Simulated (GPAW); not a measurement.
# Short convergence ladders for TiN (Fm-3m, 2 atoms in the cell)

```yaml
crystal:
  lattice:
    - [0.00000, 2.13060, 2.13060]
    - [2.13060, 0.00000, 2.13060]
    - [2.13060, 2.13060, 0.00000]
  atoms:
    - { symbol: Ti, position: [0.00000, 0.00000, 0.00000] }
    - { symbol: N, position: [0.50000, 0.50000, 0.50000] }
```

Base method: PBEsol, GPAW PAW datasets PBEsol (made by gpaw-setup) (plane waves; GPAW).

Base settings: mode = pw; ecut = 900 eV; xc = PBEsol; kpts = 7 7 7; mesh shift (steps) = 0 0 0; occupations.name = fermi-dirac; occupations.width = 0.1 eV; nbands = -8; convergence.forces = 0.001 eV/Å; symmetry.symmorphic = false.

Core times come from one kind of shared machine, to one figure; runs under 30 s give none.

**Zone-centre phonons against the cutoff**

In this ladder: symmetry.symmorphic = default; symmetry.tolerance = default; convergence.density = 1e-05 e/electron; symmetry.point_group = false; displacement = 0.02 Å.

The mesh stays at the base's, so the ladder's end is converged at best in this setting alone.

Frequencies are those of the unrelaxed cell, without the LO-TO term of polar crystals.

Only quantities that move along the ladder and can be compared are tabulated.

```csv
ecut,highest zone-centre frequency (cm⁻¹),core time / last (rough)
450 eV,522.9,0.2
540 eV,498.0,0.4
765 eV,497.2,0.3
900 eV,498.9,1
```

Coarsest ecut that holds the highest zone-centre frequency within 10 cm⁻¹ of the last step, with all finer ones: 540 eV, at about 0.4 of the last step's time; the step before is off by 24 cm⁻¹.

**The force threshold of a relaxation**

On TiN (I4mm, 2 atoms in the cell): one atom moved by 0.15 angstrom.

In this ladder: convergence.density = 1e-05 e/electron; optimizer = BFGS.

The mesh stays at the base's, so the ladder's end is converged at best in this setting alone.

Only quantities that move along the ladder and can be compared are tabulated.

| fmax | largest force left (eV/Å) | relaxation steps | core time / last (rough) |
|---|---|---|---|
| 0.2 eV/Å | 0.0207 | 2 | 0.6 |
| 0.1 eV/Å | 0.0207 | 2 | 0.6 |
| 0.05 eV/Å | 0.0207 | 2 | 0.6 |
| 0.03 eV/Å | 0.0207 | 2 | 0.6 |
| 0.02 eV/Å | 0.0018 | 3 | 0.7 |
| 0.01 eV/Å | 0.0018 | 3 | 0.7 |
| 0.005 eV/Å | 0.0018 | 3 | 0.7 |
| 0.001 eV/Å | 0.0003 | 7 | 1 |

Coarsest fmax that holds the largest force left within 0.01 eV/Å of the last step, with all finer ones: 0.02 eV/Å; the step before is off by 0.020 eV/Å.

On the base run: the starting cell has typed, rounded lattice constants, without a prior relaxation at this level. Its lattice was rescaled by up to half a per cent. Spin polarisation is off; with an odd number of electrons in the cell that forces a metal, and a magnetic state may lie lower.
